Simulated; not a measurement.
# rock-salt TiN (1 1 1) on ferroelectric LiNbO3 (0 0 1) (film strained to the substrate, started from cuts of the bulks and a machine-learned relaxation)

A periodic stack without vacuum, rock-salt TiN (1 1 1) on ferroelectric LiNbO3 (0 0 1) (film strained to the substrate, started from cuts of the bulks and a machine-learned relaxation): substrate slab Li6Nb6O18, film N12Ti12, surface cells [[-1, -1], [0, -1]] and [[1, -2], [2, -1]], film strained by -0.2 and -0.2 %, outermost planes O/Li and N/Ti as cut, which need not be the usual terminations and can put a slab off its formula.

The start was prepared with a machine-learned potential, and the result is one local minimum, with the in-plane cell held and forces under 0.04 eV/Å; the film can end far from its bulk form.

Computed with PBE (plane waves to 420 eV, PAW). No spin–orbit coupling; the runs are not spin-polarised; PBE gaps are too small against experiment. Its k-point mesh 6×6×1, Fermi–Dirac width 0.05 eV.

* **interface area**: 23.3 Å²
* **period**: 24.08 Å
* **gaps between the outermost planes at the two interfaces**: 1.05 and 1.21 Å
* **O–Ti contacts across the interfaces within 1.22 times the sum of covalent radii**: 9, mean 2.12 Å
* **Nb–Ti contacts across the interfaces within 1.22 times the sum of covalent radii**: 6, mean 3.10 Å
* **Li–N contacts across the interfaces within 1.22 times the sum of covalent radii**: 3, mean 2.04 Å
* **Li–Ti contacts across the interfaces within 1.22 times the sum of covalent radii**: 3, mean 2.81 Å

These contacts are not all: Nb also binds to N at the interface where the film ends in N.

```
CELL_PARAMETERS angstrom
      5.18826    -0.00079    -0.15444
      2.59388     4.49467    -0.10886
      0.77390     0.19235    24.07033
ATOMIC_POSITIONS crystal
  Li 0.97943 0.96077 0.14019
  Li 0.31429 0.29482 0.56385
  Nb 0.64608 0.62814 0.07690
  Nb 0.31468 0.29416 0.16928
  O  0.94880 0.32113 0.01304
  O  0.34073 0.62868 0.01309
  O  0.97720 0.59034 0.11557
  O  0.64778 0.92904 0.01318
  O  0.60908 0.33137 0.11547
  O  0.35110 0.95803 0.11565
  Li 0.31291 0.29555 0.32804
  Li 0.64713 0.62770 0.23434
  Nb 0.97976 0.96316 0.26646
  Nb 0.64842 0.62858 0.36266
  O  0.26383 0.63266 0.21014
  O  0.65221 0.00348 0.21020
  O  0.32110 0.91302 0.30622
  O  0.02235 0.24390 0.21012
  O  0.93145 0.66703 0.30609
  O  0.68589 0.30233 0.30631
  Li 0.64692 0.62877 0.52373
  Li 0.98112 0.96175 0.43375
  Nb 0.31379 0.29617 0.45695
  Nb 0.98107 0.96180 0.56160
  O  0.60417 0.96629 0.40291
  O  0.98553 0.33251 0.40292
  O  0.64325 0.24960 0.50193
  O  0.35137 0.58519 0.40286
  O  0.26837 0.01077 0.50195
  O  0.02932 0.62476 0.50201
  N  0.30530 0.63730 0.60733
  N  0.65635 0.96128 0.60741
  N  0.98040 0.28611 0.60737
  N  0.98013 0.96110 0.70892
  N  0.31344 0.29444 0.70829
  N  0.64676 0.62777 0.70818
  N  0.64568 0.29424 0.80992
  N  0.97987 0.62677 0.80992
  N  0.31324 0.96093 0.80992
  N  0.31257 0.62764 0.91047
  N  0.64656 0.95933 0.91052
  N  0.97822 0.29359 0.91045
  Ti 0.63018 0.31515 0.65675
  Ti 0.97675 0.61109 0.65675
  Ti 0.33412 0.95769 0.65678
  Ti 0.32026 0.62256 0.75708
  Ti 0.64160 0.95874 0.75706
  Ti 0.97767 0.30134 0.75707
  Ti 0.97923 0.96044 0.86033
  Ti 0.31275 0.29365 0.86225
  Ti 0.64594 0.62714 0.86369
  Ti 0.64631 0.28956 0.96263
  Ti 0.98249 0.62706 0.96255
  Ti 0.30815 0.96329 0.96262
```
